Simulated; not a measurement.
Base system: MoSi2 (space group I4/mmm, No. 139; a = 3.217 Å, c = 7.875 Å; relaxed with 0.1 eV smearing). Axes: x, y, z lie along a, b, c of the conventional cell.

Level of theory: PBE (plane waves to 420 eV, PAW, spin-orbit coupling left out), earlier PAW set.

Strains are applied to the cell and any free atomic positions relax; under biaxial strain the out-of-plane vector relaxes too.

One change was made to it. Results:

```csv
quantity,base,after
energy relative to the base (free energy F),0 meV/atom,+5.3 meV/atom
"pressure (mean of the normal stresses, compression positive)",0.0 GPa,5.3 GPa
```

Which of these changes matches the shifts?
(A) tensor shear ε_yz = +0.98 %
(B) isotropic strain −4.70 %
(C) isotropic strain −0.81 %
(D) biaxial strain +0.99 %, plane normal [001], relaxed out of plane

C, isotropic strain −0.81 %. For comparison, the energy relative to the base in the other runs: tensor shear ε_yz = +0.98 % gives +3.1 meV/atom; isotropic strain −4.70 % gives +0.204 eV/atom; biaxial strain +0.99 %, plane normal [001], relaxed out of plane gives +3.8 meV/atom.

Stability against distortions was not tested. The final runs are not spin-polarised.

The program is a first-principles code.
